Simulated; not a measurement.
Base system: MgSe in the rock salt structure (space group Fm-3m, No. 225; a = 5.508 Å). Axes: x, y, z lie along the cube axes.

Computed with plane-wave PAW DFT at the PBE level (unnamed code 420 eV), no spin-orbit coupling.

Before the change:

| Item | Value |
|---|---|
| Valley order | X along ⟨100⟩ 1.77 eV; Γ 2.40 eV |
| Valence-band top at Γ | 0.00, 0.00, 0.00 eV |

One thing is altered: uniaxial strain ε_zz = +2.50 %, all other strain components held at zero, atoms relaxed at fixed cell.

Task: Predict the new valley order, valence-band top at Γ and stress.

Result: The valley order (the lowest conduction-band minima on the path, energy above the VBM, named in the base's zone) becomes X along [100] 1.62 eV; X along [001] 1.73 eV; Γ 2.17 eV (base: X along ⟨100⟩ 1.77 eV; Γ 2.40 eV); the valence-band top at Γ (three highest levels, from the VBM) goes from 0.00, 0.00, 0.00 eV to 0.00, -0.12, -0.12 eV; the stress (xx, yy, zz, yz, xz, xy; compression positive) comes out as (-0.80, -0.80, -2.45, 0.00, 0.00, 0.00) GPa.

The levels and masses belong to the bands next to the band gap. No phonon test of stability was made.
